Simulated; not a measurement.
A structure of SiC 3C slid on a shuffle plane off equilibrium:

```yaml
crystal:
  lattice:
    - [3.09704, 0.00000, 0.00000]
    - [-1.54852, 2.68211, 0.00000]
    - [0.61941, 0.00000, 15.17233]
  atoms:
    - { symbol: Si, position: [0.00000, 0.00000, 0.00000] }
    - { symbol: C, position: [0.97500, 0.00000, 0.12500] }
    - { symbol: Si, position: [0.30000, 0.66667, 0.16667] }
    - { symbol: C, position: [0.27500, 0.66667, 0.29167] }
    - { symbol: Si, position: [0.60000, 0.33333, 0.33333] }
    - { symbol: C, position: [0.57500, 0.33333, 0.45833] }
    - { symbol: Si, position: [0.90000, 0.00000, 0.50000] }
    - { symbol: C, position: [0.87500, 0.00000, 0.62500] }
    - { symbol: Si, position: [0.20000, 0.66667, 0.66667] }
    - { symbol: C, position: [0.17500, 0.66667, 0.79167] }
    - { symbol: Si, position: [0.50000, 0.33333, 0.83333] }
    - { symbol: C, position: [0.67500, 0.33333, 0.95833] }
```

The numbers are results of PBE (plane waves to 420 eV, PAW), not measurements. Scalar-relativistic, without spin–orbit coupling. Its k-point mesh 9×9×2, Fermi–Dirac width 0.01 eV.

**Question.** What forces act on the atoms (eV/Å, in the order given)?

**Answer.** 
| atom | Fx | Fy | Fz |
|---|---|---|---|
| Si1 | -0.022 | -0.156 | 0.145 |
| C2 | -0.190 | -0.002 | 0.069 |
| Si3 | 0.029 | 0.001 | -0.045 |
| C4 | -0.026 | 0.000 | 0.046 |
| Si5 | 0.006 | 0.000 | -0.044 |
| C6 | -0.002 | 0.001 | 0.043 |
| Si7 | 0.021 | 0.002 | -0.045 |
| C8 | 0.024 | -0.002 | 0.036 |
| Si9 | 0.125 | 0.056 | -0.104 |
| C10 | 0.037 | 0.201 | -0.176 |
| Si11 | 1.546 | 0.010 | 0.414 |
| C12 | -1.548 | -0.111 | -0.339 |
